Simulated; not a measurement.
Start from Cs2SnI6 (space group Fm-3m, No. 225).

```xyz
9
Lattice="0.0000 5.7751 5.7751 5.7751 0.0000 5.7751 5.7751 5.7751 0.0000" Properties=species:S:1:pos:R:3 pbc="T T T"
Cs     2.8876     2.8876     2.8876
Cs     8.6627     8.6627     8.6627
Sn     0.0000     0.0000     0.0000
I      2.8700     5.7751     5.7751
I      8.6802     5.7751     5.7751
I      5.7751     2.8700     5.7751
I      5.7751     8.6802     5.7751
I      5.7751     5.7751     2.8700
I      5.7751     5.7751     8.6802
```

Computed with PBEsol (PAW; 420 eV plane waves; scalar-relativistic without spin-orbit coupling).

For the base:

- Volume per atom: 42.80 Å³
- Band gap: zero

It is then changed as follows: Li takes the place of Cs on all its sites, then cell and atoms are relaxed.

Task: What happens to the volume per atom?

Result: The volume per atom falls by 3.535 Å³ to 39.27 Å³.

Task: Estimate the effect on the band gap.

Result: The band gap is still zero.

With I present, leaving out spin-orbit coupling can change the band edges. Stability against distortions was not tested. As relaxed here, Li2SnI6 is a hypothetical phase, not in the database extracts checked. All final runs are without spin polarisation. A zero or small gap of Li2SnI6 and Cs2SnI6 can be the functional's error rather than a property of the material.
